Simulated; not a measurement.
Data:

```xyz
5
Lattice="3.8972 0.0000 0.0000 0.0000 3.8972 0.0000 0.0000 0.0000 3.9237" Properties=species:S:1:pos:R:3 pbc="T T T"
Ti     1.9486     1.9486     1.6400
Gd     0.0000     0.0000     3.9200
O      1.9486     1.9486     3.5706
O      1.9486     0.0000     1.5282
O      0.0000     1.9486     1.5282
```

Spin-polarised, with starting moments of sign Ti− Gd+ O0 O0 O0.

All numbers come from r2SCAN (plane waves to 500 eV, PAW, no spin-orbit coupling), earlier PAW set. k-mesh 12×12×12 (Γ-centred); smearing 0.05 eV (Fermi–Dirac).

Question: Predict the band gap, space group and largest site moment.

Answer: 
```json
{
 "band_gap": "zero",
 "space_group": "P4mm (No. 99)",
 "largest_site_moment": "6.76 μB"
}
```

The magnetic state is the one reached from the starting moments; the real material's order can differ, and small cells can't hold many antiferromagnetic ones. The state of the 4f shell was not checked for lower solutions. No phonon test of stability was made. No Hubbard U is applied, and correlation can decide whether such a compound is a metal. The cell was made from BaTiO3 by this change: Ba → Gd; the result is a hypothetical phase, not in the database extracts checked.

The program is an electronic-structure code.
